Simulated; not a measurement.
Point defect Mg_Zn in wurtzite ZnO

Level of theory: PBE, PAW (plane waves to 420 eV). Cell: 96 sites, 3×2×2; final energies on a 2×2×2 shifted mesh. Site at the start: the Zn site. Finite-size correction: monopole term and site-potential alignment. Dielectric constants: PBE linear response of the host. Host gap at this level: 0.74 eV. These values are not converged in cell size to better than tenths of an eV. PBE underestimates the host's gap, which shifts levels and can delocalise carriers. Spin–orbit coupling is left out. Each state is the lowest found from its start.

Formation energies E_f are given with the Fermi level at the valence-band maximum. Chemical conditions: O-rich (Δμ(Zn) = -2.85 eV, Δμ(Mg) = -5.37 eV, bounded by rock-salt MgO; only phases computed here count, gases as isolated molecules at 0 K); Zn-rich (Δμ(Zn) = 0.00 eV, Δμ(Mg) = -2.52 eV, bounded by rock-salt MgO; only phases computed here count, gases as isolated molecules at 0 K). Reference phases: Mg: hcp Mg, Zn: hcp Zn.

Charges from +1 to −1 were run; one beyond them could lie lower near a band edge.

```json
[
 {"charge": "+1*", "moment (μB)": "quenched", "largest move off a lattice site (Å)": "0.02", "image correction with alignment (eV)": "–", "E_f, O-rich (eV)": "–", "E_f, Zn-rich (eV)": "–"},
 {"charge": "0", "moment (μB)": "not spin-polarised", "largest move off a lattice site (Å)": "0.02", "image correction with alignment (eV)": "0.00", "E_f, O-rich (eV)": "0.09", "E_f, Zn-rich (eV)": "0.09"},
 {"charge": "−1*", "moment (μB)": "quenched", "largest move off a lattice site (Å)": "0.02", "image correction with alignment (eV)": "–", "E_f, O-rich (eV)": "–", "E_f, Zn-rich (eV)": "–"}
]
```

* At this level the carrier isn't localised at the defect: at charge +1 holes occupy the valence band; at charge −1 electrons occupy the conduction band. Such a state is shallow or no state of the defect, and this cell gives it no level.

Starting moments that weren't kept: charge +1 began with 1 μB and ended with 0.0; charge −1 began with 1 μB and ended with 0.0.

Flagged in the runs: a host whose relaxation on this sampling wasn't shown to rest.
